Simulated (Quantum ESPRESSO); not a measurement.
## A self-consistent single point of YInCu4 (F-43m, 6 atoms in the cell) with Quantum ESPRESSO

Method: PBEsol, PSlibrary PAW (PBE) pseudopotentials (plane waves; Quantum ESPRESSO).

Input as run:

```fortran
&control
   calculation = 'scf'
   prefix = 'run'
   outdir = './out'
   pseudo_dir = './'
   tprnfor = .true.
   tstress = .true.
/
&system
   ibrav = 2
   celldm(1) = 13.3269268871
   nat = 6
   ntyp = 3
   ecutwfc = 50
   ecutrho = 350
   occupations = 'smearing'
   smearing = 'gaussian'
   degauss = 0.019992
   input_dft = 'pbesol'
/
&electrons
   conv_thr = 1e-10
/
ATOMIC_SPECIES
Y     88.9058  Y.pbe-spn-kjpaw_psl.1.0.0.UPF
In   114.8180  In.pbe-dn-kjpaw_psl.1.0.0.UPF
Cu    63.5460  Cu.pbe-dn-kjpaw_psl.1.0.0.UPF
ATOMIC_POSITIONS crystal
Y     0.0000000000    0.0000000000    0.0000000000
In    0.7500000000    0.7500000000    0.7500000000
Cu    0.3753300000    0.3753300000    0.3753300000
Cu    0.8740100000    0.3753300000    0.3753300000
Cu    0.3753300000    0.3753300000    0.8740100000
Cu    0.3753300000    0.8740100000    0.3753300000
K_POINTS automatic
9 9 9  0 0 0
```

Output (repeated stretches shortened):

```
     file Y.pbe-spn-kjpaw_psl.1.0.0.UPF: wavefunction(s)  4S 4P renormalized
     file In.pbe-dn-kjpaw_psl.1.0.0.UPF: wavefunction(s)  5S 5P 4D renormalized
     file Cu.pbe-dn-kjpaw_psl.1.0.0.UPF: wavefunction(s)  4S 3D renormalized
     G-vector sticks info
     --------------------
     sticks:   dense  smooth     PW     G-vecs:    dense   smooth      PW
     Sum        2149    1237    361                65427    28325    4573

     bravais-lattice index     =            2
     lattice parameter (alat)  =      13.3269  a.u.
     unit-cell volume          =     591.7388 (a.u.)^3
     number of atoms/cell      =            6
     number of atomic types    =            3
     number of electrons       =        68.00
     number of Kohn-Sham states=           41
     kinetic-energy cutoff     =      50.0000  Ry
     charge density cutoff     =     350.0000  Ry
     scf convergence threshold =      1.0E-10
     mixing beta               =       0.7000
     number of iterations used =            8  plain     mixing
     Exchange-correlation= PBESOL
                           (   1   4  10   8   0   0   0)

     crystal axes: (cart. coord. in units of alat)
               a(1) = (  -0.500000   0.000000   0.500000 )
               a(2) = (   0.000000   0.500000   0.500000 )
               a(3) = (  -0.500000   0.500000   0.000000 )

     reciprocal axes: (cart. coord. in units 2 pi/alat)
               b(1) = ( -1.000000 -1.000000  1.000000 )
               b(2) = (  1.000000  1.000000  1.000000 )
               b(3) = ( -1.000000  1.000000 -1.000000 )

     ./Y.pbe-spn-kjpaw_psl.1.0.0.UPF
     Pseudo is Projector augmented-wave + core cor, Zval = 11.0
     Shape of augmentation charge: PSQ
     Using radial grid of 1223 points,  6 beta functions with:
     Q(r) pseudized with 0 coefficients

     ./In.pbe-dn-kjpaw_psl.1.0.0.UPF
     Pseudo is Projector augmented-wave + core cor, Zval = 13.0
     Shape of augmentation charge: PSQ
     Using radial grid of 1241 points,  6 beta functions with:
     Q(r) pseudized with 0 coefficients

     ./Cu.pbe-dn-kjpaw_psl.1.0.0.UPF
     Pseudo is Projector augmented-wave + core cor, Zval = 11.0
     Shape of augmentation charge: PSQ
     Using radial grid of 1199 points,  6 beta functions with:
     Q(r) pseudized with 0 coefficients

     atomic species   valence    mass     pseudopotential
     Y                11.00    88.90580     Y ( 1.00)
     In               13.00   114.81800     In( 1.00)
     Cu               11.00    63.54600     Cu( 1.00)

     24 Sym. Ops. (no inversion) found

   Cartesian axes

     site n.     atom                  positions (alat units)
         1        Y      tau(   1) = (   0.0000000   0.0000000   0.0000000  )
         2        In     tau(   2) = (  -0.7500000   0.7500000   0.7500000  )
         3        Cu     tau(   3) = (  -0.3753300   0.3753300   0.3753300  )
         4        Cu     tau(   4) = (  -0.6246700   0.3753300   0.6246700  )
         5        Cu     tau(   5) = (  -0.6246700   0.6246700   0.3753300  )
         6        Cu     tau(   6) = (  -0.3753300   0.6246700   0.6246700  )

     number of k points=    35  Gaussian smearing, width (Ry)=  0.0200
                       cart. coord. in units 2pi/alat
        k(    1) = (   0.0000000   0.0000000   0.0000000), wk =   0.0027435
        k(    2) = (  -0.1111111   0.1111111  -0.1111111), wk =   0.0219479
        k(    3) = (  -0.2222222   0.2222222  -0.2222222), wk =   0.0219479
   [... 32 lines left out ...]

     Dense  grid:    65427 G-vectors     FFT dimensions: (  60,  60,  60)

     Smooth grid:    28325 G-vectors     FFT dimensions: (  45,  45,  45)

     Initial potential from superposition of free atoms

     starting charge      67.9915, renormalised to      68.0000

     Self-consistent Calculation

     iteration #  1     ecut=    50.00 Ry     beta= 0.70
     Davidson diagonalization with overlap
     ethr =  1.00E-02,  avg # of iterations =  2.0

     Threshold (ethr) on eigenvalues was too large:
     Diagonalizing with lowered threshold

     Davidson diagonalization with overlap
     ethr =  7.15E-04,  avg # of iterations =  1.9

     total energy              =   -1525.58434152 Ry
     estimated scf accuracy    <       0.58092923 Ry

     iteration #  2     ecut=    50.00 Ry     beta= 0.70
     Davidson diagonalization with overlap
     ethr =  8.54E-04,  avg # of iterations =  3.0

     total energy              =   -1525.59331039 Ry
     estimated scf accuracy    <       2.61997593 Ry

     iteration #  3     ecut=    50.00 Ry     beta= 0.70
     Davidson diagonalization with overlap
     ethr =  8.54E-04,  avg # of iterations =  2.0

     total energy              =   -1525.93643988 Ry
     estimated scf accuracy    <       0.01558166 Ry

   [... 6 blocks of this kind left out ...]

     iteration # 10     ecut=    50.00 Ry     beta= 0.70
     Davidson diagonalization with overlap
     ethr =  1.85E-12,  avg # of iterations =  3.7

     total energy              =   -1525.94322649 Ry
     estimated scf accuracy    <          3.4E-10 Ry

     iteration # 11     ecut=    50.00 Ry     beta= 0.70
     Davidson diagonalization with overlap
     ethr =  4.97E-13,  avg # of iterations =  2.1

     End of self-consistent calculation

          k = 0.0000 0.0000 0.0000 (  3527 PWs)   bands (ev):

   -28.2508  -8.4156  -8.4156  -8.4156  -0.4682  -0.4682  -0.4682  -0.4665
    -0.4665   4.4279   8.6149   9.3673   9.3673   9.3673   9.6926   9.6926
     9.6926  10.0240  10.0240  11.2814  11.2814  11.2814  11.3494  11.3494
    11.3736  11.3736  11.3736  12.1632  12.1632  12.1632  12.5174  12.5174
    12.5174  13.1477  14.1348  14.1348  15.3732  16.8436  16.8436  16.8436
    19.9187

          k =-0.1111 0.1111-0.1111 (  3557 PWs)   bands (ev):

   -28.2507  -8.4194  -8.4158  -8.4158  -0.4730  -0.4730  -0.4715  -0.4626
    -0.4626   4.5596   8.6054   9.3011   9.3822   9.3822   9.6848   9.7428
     9.7428  10.0456  10.0456  11.2240  11.2240  11.2759  11.2778  11.3077
    11.3077  11.3957  11.3957  11.9452  11.9452  12.0512  12.1631  12.6268
    12.6268  13.3350  14.2503  14.2503  15.4610  16.9382  16.9382  17.1130
    19.5667

   [... 33 blocks of this kind left out ...]

     the Fermi energy is    14.0554 ev

!    total energy              =   -1525.94322649 Ry
     estimated scf accuracy    <          5.5E-11 Ry
     smearing contrib. (-TS)   =      -0.00119950 Ry
     internal energy E=F+TS    =   -1525.94202699 Ry

     The total energy is F=E-TS. E is the sum of the following terms:
     one-electron contribution =    -157.01909138 Ry
     hartree contribution      =     166.09164744 Ry
     xc contribution           =    -240.49568300 Ry
     ewald contribution        =    -479.09125683 Ry
     one-center paw contrib.   =    -815.42764323 Ry

     convergence has been achieved in  11 iterations

     Forces acting on atoms (cartesian axes, Ry/au):

     atom    1 type  1   force =     0.00000000   -0.00000000    0.00000000
     atom    2 type  2   force =     0.00000000   -0.00000000   -0.00000000
     atom    3 type  3   force =    -0.00041121    0.00041121    0.00041121
     atom    4 type  3   force =     0.00041121    0.00041121   -0.00041121
     atom    5 type  3   force =     0.00041121   -0.00041121    0.00041121
     atom    6 type  3   force =    -0.00041121   -0.00041121   -0.00041121

     Total force =     0.001424     Total SCF correction =     0.000004

          total   stress  (Ry/bohr**3)                   (kbar)     P=       29.35
   0.00019952   0.00000000  -0.00000000           29.35        0.00       -0.00
   0.00000000   0.00019952  -0.00000000            0.00       29.35       -0.00
  -0.00000000  -0.00000000   0.00019952           -0.00       -0.00       29.35

   JOB DONE.
```

The run converged in 11 iterations.

The starting cell comes from a database of computed structures (which also holds hypothetical and non-ambient phases and stackings), without a prior relaxation at this level. Its lattice was rescaled by a random factor within 2.5 % of one. Spin polarisation is off.

Cost on one core of a shared machine: roughly 3 min.
